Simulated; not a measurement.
bcc Ta (1 1 0) on litharge SnO (0 0 1) (film strained to the substrate, started from cuts of the bulks and a machine-learned relaxation; slabs O18Sn18 and Ta24, which can lie off the formulas)

A periodic stack without vacuum, bcc Ta (1 1 0) on litharge SnO (0 0 1) (film strained to the substrate, started from cuts of the bulks and a machine-learned relaxation; slabs O18Sn18 and Ta24, which can lie off the formulas): substrate slab O18Sn18, film Ta24, surface cells [[-1, 2], [-1, -1]] and [[-3, 0], [-2, -2]], film strained by -4.8 and +0.9 %, outermost planes Sn/Sn and Ta/Ta as cut, which need not be the usual terminations and can put a slab off its formula.

The start was prepared with a machine-learned potential, and the result is one local minimum, with the in-plane cell held and forces under 0.04 eV/Å; the film can end far from its bulk form.

Calculation: PBE (plane waves to 420 eV, PAW). Spin–orbit coupling is left out; the runs are not spin-polarised. Its k-point mesh 3×5×1, Fermi–Dirac width 0.05 eV.

The interface area comes out as 44.9 Å² and the period is 24.73 Å. The heights between the nearest atoms of the two slabs at the two interfaces is 2.48 and 2.48 Å and the Sn–Ta contacts across the interfaces within 1.22 times the sum of covalent radii is 22, mean 3.21 Å.

```yaml
crystal:
  lattice:
    - [8.64897, -0.00012, 0.06064]
    - [-1.72984, 5.18949, 0.00831]
    - [1.76179, -1.77489, 24.73771]
  atoms:
    - { symbol: O, position: [0.28998, 0.19278, 0.09577] }
    - { symbol: O, position: [0.62424, 0.84010, 0.09898] }
    - { symbol: O, position: [0.95477, 0.53668, 0.10079] }
    - { symbol: O, position: [0.28984, 0.69328, 0.09763] }
    - { symbol: O, position: [0.62203, 0.33840, 0.09765] }
    - { symbol: O, position: [0.95724, 0.03776, 0.09980] }
    - { symbol: Sn, position: [0.12936, 0.35140, 0.05107] }
    - { symbol: Sn, position: [0.46344, 0.99870, 0.04847] }
    - { symbol: Sn, position: [0.79756, 0.67347, 0.05318] }
    - { symbol: Sn, position: [0.44824, 0.52860, 0.14443] }
    - { symbol: Sn, position: [0.78019, 0.20230, 0.14636] }
    - { symbol: Sn, position: [0.11788, 0.88393, 0.14544] }
    - { symbol: O, position: [0.25652, 0.25608, 0.30271] }
    - { symbol: O, position: [0.58976, 0.91904, 0.30383] }
    - { symbol: O, position: [0.92283, 0.59368, 0.30422] }
    - { symbol: O, position: [0.25627, 0.75650, 0.30438] }
    - { symbol: O, position: [0.58990, 0.41898, 0.30300] }
    - { symbol: O, position: [0.92297, 0.09355, 0.30338] }
    - { symbol: Sn, position: [0.09682, 0.41077, 0.25676] }
    - { symbol: Sn, position: [0.43052, 0.07137, 0.25652] }
    - { symbol: Sn, position: [0.76421, 0.74133, 0.25671] }
    - { symbol: Sn, position: [0.41581, 0.60175, 0.35038] }
    - { symbol: Sn, position: [0.74866, 0.27141, 0.35052] }
    - { symbol: Sn, position: [0.08241, 0.94129, 0.35065] }
    - { symbol: O, position: [0.22186, 0.31833, 0.50943] }
    - { symbol: O, position: [0.55460, 0.97556, 0.50712] }
    - { symbol: O, position: [0.88958, 0.67388, 0.50976] }
    - { symbol: O, position: [0.22174, 0.81856, 0.51123] }
    - { symbol: O, position: [0.55705, 0.47615, 0.50618] }
    - { symbol: O, position: [0.88749, 0.17195, 0.50837] }
    - { symbol: Sn, position: [0.06350, 0.48286, 0.46279] }
    - { symbol: Sn, position: [0.39377, 0.12839, 0.46154] }
    - { symbol: Sn, position: [0.73180, 0.81053, 0.46081] }
    - { symbol: Sn, position: [0.38216, 0.66099, 0.55582] }
    - { symbol: Sn, position: [0.71368, 0.33895, 0.55396] }
    - { symbol: Sn, position: [0.04779, 0.01265, 0.55883] }
    - { symbol: Ta, position: [0.85961, 0.31916, 0.65940] }
    - { symbol: Ta, position: [0.52744, 0.33422, 0.65892] }
    - { symbol: Ta, position: [0.85445, 0.81734, 0.65932] }
    - { symbol: Ta, position: [0.19713, 0.33646, 0.65943] }
    - { symbol: Ta, position: [0.52892, 0.83288, 0.65912] }
    - { symbol: Ta, position: [0.19385, 0.83526, 0.65937] }
    - { symbol: Ta, position: [0.67639, 0.60970, 0.75546] }
    - { symbol: Ta, position: [0.34570, 0.61074, 0.75542] }
    - { symbol: Ta, position: [0.68035, 0.11180, 0.75593] }
    - { symbol: Ta, position: [0.01216, 0.60958, 0.75497] }
    - { symbol: Ta, position: [0.34365, 0.10926, 0.75532] }
    - { symbol: Ta, position: [0.01147, 0.10919, 0.75513] }
    - { symbol: Ta, position: [0.49644, 0.89250, 0.85203] }
    - { symbol: Ta, position: [0.16409, 0.89233, 0.85192] }
    - { symbol: Ta, position: [0.49577, 0.39219, 0.85216] }
    - { symbol: Ta, position: [0.82753, 0.88968, 0.85131] }
    - { symbol: Ta, position: [0.16239, 0.39111, 0.85178] }
    - { symbol: Ta, position: [0.83173, 0.39198, 0.85161] }
    - { symbol: Ta, position: [0.31397, 0.16808, 0.94779] }
    - { symbol: Ta, position: [0.97826, 0.16753, 0.94819] }
    - { symbol: Ta, position: [0.31085, 0.66706, 0.94779] }
    - { symbol: Ta, position: [0.65331, 0.18494, 0.94782] }
    - { symbol: Ta, position: [0.97977, 0.66616, 0.94804] }
    - { symbol: Ta, position: [0.64778, 0.68302, 0.94779] }
```
